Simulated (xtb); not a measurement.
xtb 6.7.1, GFN1-xTB: Mo(NMe)(NtBu)(OH)2 (C[N]=[Mo]([OH])([OH])=[N]C(C)(C)C), 24 atoms. The geometry is a generated start, not checked to be a minimum at this level.

```json
{
  "run_flags": "--grad",
  "method": "GFN1-xTB",
  "--acc": "1 (default)",
  "--etemp (K)": "300 (default)",
  "basis_functions": "74",
  "valence_electrons": "62"
}
```

```xyz
24

Mo     0.4255     1.7372    -0.7005
N      1.6860     0.9345    -1.5894
C      2.6447     0.1092    -2.2205
H      2.6649     0.2874    -3.3024
H      3.6495     0.3100    -1.8291
H      2.4213    -0.9554    -2.0562
N     -0.4756     0.6326     0.3018
C     -0.8700    -0.6066     0.8532
C     -0.2753    -1.7368    -0.0081
C     -0.3367    -0.7257     2.2918
C     -2.4050    -0.7179     0.8586
H     -0.5983    -2.7133     0.3448
H     -0.5923    -1.5954    -1.0419
H      0.8111    -1.6735     0.0303
H     -0.5964    -1.6909     2.7194
H      0.7470    -0.6125     2.2791
H     -0.7612     0.0619     2.9096
H     -2.7206    -1.6728     1.2709
H     -2.8315     0.0845     1.4554
H     -2.7755    -0.6267    -0.1606
O     -0.7680     2.4335    -1.9061
H     -1.6430     2.5488    -2.2836
O      1.2348     2.9248     0.4466
H      1.3647     3.2630     1.3366
```

Charge 0 and multiplicity 1 are set for this test and not shown to be the ground state.

One run each on 1 thread. Values of broydamp tried: 0.02, 0.05, 0.1, 0.2, 0.4 (default), 0.6, 0.8, 1.

Task: Predict the course of the SCC iterations along this series.

Result: Fewest SCC iterations, within one of each other: 0.2 with 12, 0.4 (default) with 12, 0.6 with 11, 0.8 with 12. The count rises to 19 at 0.02. All converge to one solution.

```tsv
broydamp	SCC iterations	end
0.02	19	same solution
0.05	18	same solution
0.1	15	same solution
0.2	12	same solution
0.4 (default)	12	same solution
0.6	11	same solution
0.8	12	same solution
1	14	same solution
```
